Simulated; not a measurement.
Start of a relaxation of fluorite-type NiSi2 (1 1 1) on ceria (1 1 1) (film strained to the substrate, started from cuts of the bulks and a machine-learned relaxation; slabs Ce4O10 and Ni3Si6, which can lie off the formulas; of A or B type as the cell shows), prepared with a machine-learned potential:

```
CELL_PARAMETERS angstrom
      3.86398     0.00000    -0.06383
      1.93199     3.34630    -0.01456
     -0.10831     1.80939    24.57672
ATOMIC_POSITIONS crystal
  Ce 0.13870 0.89660 0.12014
  Ce 0.52161 0.15578 0.24858
  Ce 0.90841 0.41464 0.37851
  Ce 0.29990 0.67303 0.50807
  O  0.79746 0.57469 0.10214
  O  0.11223 0.96243 0.02341
  O  0.17761 0.83721 0.22302
  O  0.48650 0.20745 0.15939
  O  0.56409 0.09581 0.35308
  O  0.87080 0.46620 0.28831
  O  0.95545 0.35452 0.48444
  O  0.25864 0.72530 0.41791
  O  0.30119 0.62446 0.60701
  O  0.65065 0.98582 0.55352
  Ni 0.79667 0.38132 0.67541
  Ni 0.36056 0.56633 0.80615
  Ni 0.67523 0.90510 0.93110
  Si 0.81313 0.88779 0.61920
  Si 0.19890 0.67832 0.71528
  Si 0.97038 0.27569 0.76888
  Si 0.68041 0.89831 0.83805
  Si 0.33596 0.57704 0.89873
  Si 0.05793 0.14700 0.96279
```

Method: PBE (plane waves to 420 eV, PAW). No spin–orbit coupling; the runs are not spin-polarised; cerium has no Hubbard term. Its k-point mesh 9×9×1, Fermi–Dirac width 0.05 eV.

Held fixed: cell quantities a, b, gamma; free forces relaxed under 0.04 eV/Å.

### Question
What does it relax into, and how much energy is released?

### Answer
The energy falls by 1.435 eV, and the end has space group P1.

```
CELL_PARAMETERS angstrom
      3.86242     0.00160    -0.12701
      1.93454     3.34368     0.08878
     -0.50266     2.79634    24.98374
ATOMIC_POSITIONS crystal
  Ce 0.10293 0.98255 0.12130
  Ce 0.55424 0.16682 0.24845
  Ce 0.00597 0.35056 0.37623
  Ce 0.45857 0.53458 0.50428
  O  0.75109 0.67263 0.10141
  O  0.01125 0.09867 0.02366
  O  0.19705 0.86366 0.22270
  O  0.47227 0.27044 0.16001
  O  0.64913 0.04688 0.35116
  O  0.92336 0.45493 0.28722
  O  0.10313 0.22724 0.48204
  O  0.37495 0.63870 0.41548
  O  0.49415 0.42989 0.61350
  O  0.82768 0.81354 0.55240
  Ni 0.71742 0.51815 0.68285
  Ni 0.14608 0.69550 0.80849
  Ni 0.58845 0.88254 0.92615
  Si 0.00687 0.66815 0.61675
  Si 0.07215 0.82473 0.71354
  Si 0.78119 0.40348 0.77409
  Si 0.50486 0.99745 0.83556
  Si 0.23594 0.57399 0.90540
  Si 0.95367 0.17576 0.96045
```
